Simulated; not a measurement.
# By hand: surface energy of the SnMo2C(0001) slab, the mean of its two faces

This concerns the surface energy of the SnMo2C(0001) slab, the mean of its two faces. Reaction: 4 SnMo2C (P6₃/mmc) → cell A.

A: a slab of SnMo2C (P6₃/mmc) cut along (0001), 16 atoms, hexagonal cell of 3.19 Å (8.8 Å²), symmetry P3m1 within 0.02 Å, 24.8 Å thick under 16 Å of vacuum, in-plane vectors held at the crystal's; planes from bottom to top: (Sn | Mo | C | Mo) × 4, its two faces unlike (dipole correction applied); all atoms within 0.5 Å of the crystal's sites, in a cell too small to show a reconstruction; the host is a structure built by hand that this text hasn't matched to a measured one; spin state with PBE: run without spin.

The program with PAW potentials; structures come from PBE relaxations, nuclei static, no net charge. The program runs with its default PAW set. A dispersion term (D3(BJ), or D4 for r2SCAN) was computed beside these levels and is taken off wherever the name lacks it. The runs are scalar-relativistic, without spin-orbit coupling.

Total energies of the cells in eV, at zero smearing width. They compare only within one column; the weights balance every element.

```csv
cell,atoms,weight,PBE
A: SnMo2C(0001) slab,16,+1,-64747.01068
SnMo2C (P6₃/mmc),8,−2,-32374.31102
```

PBE: (-64747.01068) − 2 × (-32374.31102) = 1.6114 eV; dividing by 2 × 8.825 Å² and converting at 16.022 J/m² per eV/Å² gives 1.46 J/m².
